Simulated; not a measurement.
## Na: response to strain

Start from Na in the bcc (W type) structure (space group Im-3m, No. 229; relaxed with 0.1 eV smearing).

```yaml
crystal:
  lattice:
    - [-2.08673, 2.08673, 2.08673]
    - [2.08673, -2.08673, 2.08673]
    - [2.08673, 2.08673, -2.08673]
  atoms:
    - { symbol: Na, position: [0.00000, 0.00000, 0.00000] }
```

Cartesian axes are those of the cell as printed.

Strains are applied to the cell and any free atomic positions relax.

The values are results of DFT with PBEsol, PAW potentials and a 420 eV plane-wave cutoff, without spin-orbit coupling, not measurements.

Notes on the quantities. energy relative to the base: free energy F.

```tsv
case	shortest interatomic distance	energy relative to the base
base	3.614 Å	0 meV/atom
tensor shear ε_xy = +1.14 %	3.587 Å	+0.4 meV/atom
tensor shear ε_xy = +0.57 %	3.601 Å	+0.1 meV/atom
tensor shear ε_xy = +1.43 %	3.580 Å	+0.6 meV/atom
tensor shear ε_xy = +1.71 %	3.573 Å	+0.9 meV/atom
tensor shear ε_xy = +0.29 %	3.607 Å	0.0 meV/atom
tensor shear ε_xy = +2.00 %	3.566 Å	+1.2 meV/atom
tensor shear ε_xy = +0.86 %	3.594 Å	+0.2 meV/atom
```

Stability against distortions was not tested.
